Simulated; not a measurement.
Worked sum: reaction energy

This concerns the reaction energy. Reaction: S (Fddd) + Sn (white tin) → SnS (Pnma). The sign is products less reactants.

SnS (Pnma), 32 atoms in the cell, the relaxed perfect crystal repeated, atoms not moved again. Conventional cell: a = 11.1468 Å, b = 3.9972 Å, c = 4.2673 Å, α = 90.00°, β = 90.00°, γ = 90.00°.

The program with PAW potentials; structures come from PBE+D3(BJ) relaxations, nuclei static, no net charge. The program runs with its default PAW set. Other levels take these structures. The lattices are those relaxed with PBE+D3(BJ), so at other levels the solids can be strained, which adds to the spread. Larger cells are relaxed from a start prepared with the learned potential CHGNet, on a coarser mesh till forces fall under 0.03 eV/Å, which some starts already meet. A D3(BJ) dispersion term was computed beside PBE and is taken off here; PBEsol was run without one. Spin-orbit coupling is left out.

Total energies of the cells in eV, at zero smearing width. They compare only within one column; the weights balance every element.

| cell | atoms | weight | PBE | PBEsol |
|---|---|---|---|---|
| SnS (Pnma) | 32 | +2 | -110834.48881 | -109370.18430 |
| S (Fddd) | 32 | −1 | -28864.72933 | -28316.48230 |
| Sn (white tin) | 2 | −16 | -12048.32783 | -11899.56239 |

PBE: 2 × (-110834.48881) − (-28864.72933) − 16 × (-12048.32783) = -31.003 eV; dividing by 32 gives -0.97 eV.

PBEsol: 2 × (-109370.18430) − (-28316.48230) − 16 × (-11899.56239) = -30.888 eV; dividing by 32 gives -0.97 eV.

What follows from the PBE value: Per mole of the reaction as written, -0.969 eV × 96.485 = -93.5 kJ.
